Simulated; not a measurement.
We look at the formation energy of EuH4O3 (Pmc2₁) from the elements. Reaction: Eu (bcc) + 3/2 O2 (gas) + 2 H2 (gas) → EuH4O3 (Pmc2₁). The sign is products less reactants. The value is per atom of the solid.

EuH4O3 (Pmc2₁), 16 atoms in the cell; this is a cell whose start was taken from, or built on, an entry of a structure database, and that this text hasn't matched to a measured one; metallic (partly filled levels) with PBE; spin state with PBE: parallel moments, net moment 13.9 μB a cell, k-point mesh 10×6×6 on the run's own vectors.
```xyz
16
Lattice="-3.6422 0.0000 -0.0007 0.0013 0.0000 -6.1520 0.0000 -6.6122 0.0000" Properties=species:S:1:pos:R:3 pbc="T T T"
Eu     0.0008    -1.6515    -3.8672
Eu    -3.6417    -4.9575    -2.2856
H     -0.7682    -1.1267    -0.7442
H     -2.8727    -4.4328    -5.4086
H     -2.8739    -1.1265    -0.7449
H     -0.7670    -4.4326    -5.4079
H     -1.8200    -2.6381    -5.9699
H     -1.8209    -5.9442    -0.1829
H     -1.8205    -2.6717    -1.8250
H     -1.8204    -5.9778    -4.3278
O      0.0001    -0.8275    -1.3327
O     -3.6410    -4.1336    -4.8201
O     -1.8199    -1.6824    -5.7749
O     -1.8210    -4.9884    -0.3778
O     -1.8204    -3.0894    -2.7049
O     -1.8205    -6.3955    -3.4479
```

Eu (bcc, Im-3m), 1 atom in the cell; spin state with PBE: net moment 7.3 μB a cell, k-point mesh 20×20×20 on the run's own vectors. Conventional cell: a = 4.277 Å, b = 4.277 Å, c = 4.277 Å, α = 90.00°, β = 90.00°, γ = 90.00°.

An isolated O2 molecule (triplet) in a box of 11 × 11 × 13 Å.

An isolated H2 molecule (singlet) in a box of 11 × 11 × 13 Å.

Computed with an electronic-structure code (plane waves, PAW), the program's default PAW set, cutoff 420 eV, 500 eV for r2SCAN. The structures are at rest with PBE+D3(BJ); other levels are single points on them. Neutral cells; Fermi-Dirac smearing of at most 0.10 eV in the solids, energies taken to zero width. The lattices are those relaxed with PBE+D3(BJ), so at other levels the solids can be strained, which adds to the spread. A dispersion term (D3(BJ), or D4 for r2SCAN) was computed beside these levels and is taken off wherever the name lacks it. Nuclei at rest; no vibrational terms. No structure search was made; lower ones may exist. The runs are scalar-relativistic, without spin-orbit coupling. Runs with 4f elements can settle in higher electronic states, so these values are less sure. Spin states are those reached from the starting moments, not proven ground states. The state moves with the level: Eu (bcc) has a net moment of 7.9 μB with r2SCAN and 7.3 μB with PBE. The state moves with the level: Eu (bcc) has a net moment of 7.9 μB with r2SCAN+D4 and 7.3 μB with PBE. Where moments are parallel, another order may lie lower.

Q: What value does PBE give?

A: -1.50 eV/atom, for Eu (bcc) + 3/2 O2 (gas) + 2 H2 (gas) → EuH4O3 (Pmc2₁).

Q: How does the value move with the functional?

A: 
```
Level      value (eV/atom)  less PBE
---------  ---------------  --------
r2SCAN               -1.61     -0.11
r2SCAN+D4            -1.64     -0.14
```

The levels shown span 0.14 eV/atom, from r2SCAN+D4 (-1.64) to PBE (-1.50).

The program is an electronic-structure code.
